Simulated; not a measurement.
Start of a relaxation of GaN/ZnO (001) superlattice on GaN, mixed-anion interfaces in a 2x1 pattern (GaN and ZnO both in the zinc-blende structure, not their stable wurtzite form):

```yaml
crystal:
  lattice:
    - [6.43267, 0.00000, 0.00000]
    - [0.00000, 3.21633, 0.00000]
    - [0.00000, 0.00000, 27.69904]
  atoms:
    - { symbol: O, position: [0.25000, 0.00000, 0.00000] }
    - { symbol: N, position: [0.75000, 0.00000, 0.00000] }
    - { symbol: Ga, position: [0.25000, 0.50000, 0.04105] }
    - { symbol: Ga, position: [0.75000, 0.50000, 0.04105] }
    - { symbol: N, position: [0.00000, 0.50000, 0.08211] }
    - { symbol: N, position: [0.50000, 0.50000, 0.08211] }
    - { symbol: Ga, position: [0.00000, 0.00000, 0.12316] }
    - { symbol: Ga, position: [0.50000, 0.00000, 0.12316] }
    - { symbol: N, position: [0.25000, 0.00000, 0.16421] }
    - { symbol: N, position: [0.75000, 0.00000, 0.16421] }
    - { symbol: Ga, position: [0.25000, 0.50000, 0.20527] }
    - { symbol: Ga, position: [0.75000, 0.50000, 0.20527] }
    - { symbol: N, position: [0.00000, 0.50000, 0.24632] }
    - { symbol: N, position: [0.50000, 0.50000, 0.24632] }
    - { symbol: Ga, position: [0.00000, 0.00000, 0.28737] }
    - { symbol: Ga, position: [0.50000, 0.00000, 0.28737] }
    - { symbol: N, position: [0.25000, 0.00000, 0.32843] }
    - { symbol: N, position: [0.75000, 0.00000, 0.32843] }
    - { symbol: Ga, position: [0.25000, 0.50000, 0.36948] }
    - { symbol: Ga, position: [0.75000, 0.50000, 0.36948] }
    - { symbol: N, position: [0.00000, 0.50000, 0.41053] }
    - { symbol: N, position: [0.50000, 0.50000, 0.41053] }
    - { symbol: Ga, position: [0.00000, 0.00000, 0.45158] }
    - { symbol: Ga, position: [0.50000, 0.00000, 0.45158] }
    - { symbol: O, position: [0.25000, 0.00000, 0.49264] }
    - { symbol: N, position: [0.75000, 0.00000, 0.49264] }
    - { symbol: Zn, position: [0.25000, 0.50000, 0.53492] }
    - { symbol: Zn, position: [0.75000, 0.50000, 0.53492] }
    - { symbol: O, position: [0.00000, 0.50000, 0.57720] }
    - { symbol: O, position: [0.50000, 0.50000, 0.57720] }
    - { symbol: Zn, position: [0.00000, 0.00000, 0.61948] }
    - { symbol: Zn, position: [0.50000, 0.00000, 0.61948] }
    - { symbol: O, position: [0.25000, 0.00000, 0.66176] }
    - { symbol: O, position: [0.75000, 0.00000, 0.66176] }
    - { symbol: Zn, position: [0.25000, 0.50000, 0.70404] }
    - { symbol: Zn, position: [0.75000, 0.50000, 0.70404] }
    - { symbol: O, position: [0.00000, 0.50000, 0.74632] }
    - { symbol: O, position: [0.50000, 0.50000, 0.74632] }
    - { symbol: Zn, position: [0.00000, 0.00000, 0.78860] }
    - { symbol: Zn, position: [0.50000, 0.00000, 0.78860] }
    - { symbol: O, position: [0.25000, 0.00000, 0.83088] }
    - { symbol: O, position: [0.75000, 0.00000, 0.83088] }
    - { symbol: Zn, position: [0.25000, 0.50000, 0.87316] }
    - { symbol: Zn, position: [0.75000, 0.50000, 0.87316] }
    - { symbol: O, position: [0.00000, 0.50000, 0.91544] }
    - { symbol: O, position: [0.50000, 0.50000, 0.91544] }
    - { symbol: Zn, position: [0.00000, 0.00000, 0.95772] }
    - { symbol: Zn, position: [0.50000, 0.00000, 0.95772] }
```

These are PBE (plane waves to 420 eV, PAW) values and carry that method's errors. Scalar-relativistic, without spin–orbit coupling. Its k-point mesh 4×7×1, Fermi–Dirac width 0.01 eV.

Held fixed: cell quantities a, b, angles; free forces relaxed under 0.025 eV/Å.

What does it relax into, and how much energy is released?

The energy falls by 0.484 eV, and the end has space group Pmm2, which the start had and the run cannot lower.

```yaml
crystal:
  lattice:
    - [6.43267, 0.00000, 0.00000]
    - [0.00000, 3.21633, 0.00000]
    - [0.00000, 0.00000, 27.84455]
  atoms:
    - { symbol: O, position: [0.25000, 0.00000, 0.00396] }
    - { symbol: N, position: [0.75000, 0.00000, 0.00297] }
    - { symbol: Ga, position: [0.25000, 0.50000, 0.04409] }
    - { symbol: Ga, position: [0.75000, 0.50000, 0.04065] }
    - { symbol: N, position: [0.00064, 0.50000, 0.08315] }
    - { symbol: N, position: [0.49936, 0.50000, 0.08315] }
    - { symbol: Ga, position: [0.00017, 0.00000, 0.12391] }
    - { symbol: Ga, position: [0.49983, 0.00000, 0.12391] }
    - { symbol: N, position: [0.25000, 0.00000, 0.16500] }
    - { symbol: N, position: [0.75000, 0.00000, 0.16457] }
    - { symbol: Ga, position: [0.25000, 0.50000, 0.20568] }
    - { symbol: Ga, position: [0.75000, 0.50000, 0.20548] }
    - { symbol: N, position: [0.99945, 0.50000, 0.24643] }
    - { symbol: N, position: [0.50055, 0.50000, 0.24643] }
    - { symbol: Ga, position: [0.99986, 0.00000, 0.28723] }
    - { symbol: Ga, position: [0.50014, 0.00000, 0.28723] }
    - { symbol: N, position: [0.25000, 0.00000, 0.32784] }
    - { symbol: N, position: [0.75000, 0.00000, 0.32832] }
    - { symbol: Ga, position: [0.25000, 0.50000, 0.36870] }
    - { symbol: Ga, position: [0.75000, 0.50000, 0.36910] }
    - { symbol: N, position: [0.00270, 0.50000, 0.40974] }
    - { symbol: N, position: [0.49730, 0.50000, 0.40974] }
    - { symbol: Ga, position: [0.98962, 0.00000, 0.45038] }
    - { symbol: Ga, position: [0.51038, 0.00000, 0.45038] }
    - { symbol: O, position: [0.25000, 0.00000, 0.48897] }
    - { symbol: N, position: [0.75000, 0.00000, 0.49077] }
    - { symbol: Zn, position: [0.25000, 0.50000, 0.53586] }
    - { symbol: Zn, position: [0.75000, 0.50000, 0.53227] }
    - { symbol: O, position: [0.00190, 0.50000, 0.57671] }
    - { symbol: O, position: [0.49810, 0.50000, 0.57671] }
    - { symbol: Zn, position: [0.00014, 0.00000, 0.61910] }
    - { symbol: Zn, position: [0.49986, 0.00000, 0.61910] }
    - { symbol: O, position: [0.25000, 0.00000, 0.66168] }
    - { symbol: O, position: [0.75000, 0.00000, 0.66122] }
    - { symbol: Zn, position: [0.25000, 0.50000, 0.70396] }
    - { symbol: Zn, position: [0.75000, 0.50000, 0.70365] }
    - { symbol: O, position: [0.99920, 0.50000, 0.74617] }
    - { symbol: O, position: [0.50080, 0.50000, 0.74617] }
    - { symbol: Zn, position: [0.99919, 0.00000, 0.78851] }
    - { symbol: Zn, position: [0.50081, 0.00000, 0.78851] }
    - { symbol: O, position: [0.25000, 0.00000, 0.83043] }
    - { symbol: O, position: [0.75000, 0.00000, 0.83141] }
    - { symbol: Zn, position: [0.25000, 0.50000, 0.87271] }
    - { symbol: Zn, position: [0.75000, 0.50000, 0.87373] }
    - { symbol: O, position: [0.00393, 0.50000, 0.91574] }
    - { symbol: O, position: [0.49607, 0.50000, 0.91574] }
    - { symbol: Zn, position: [0.98464, 0.00000, 0.95806] }
    - { symbol: Zn, position: [0.51536, 0.00000, 0.95806] }
```
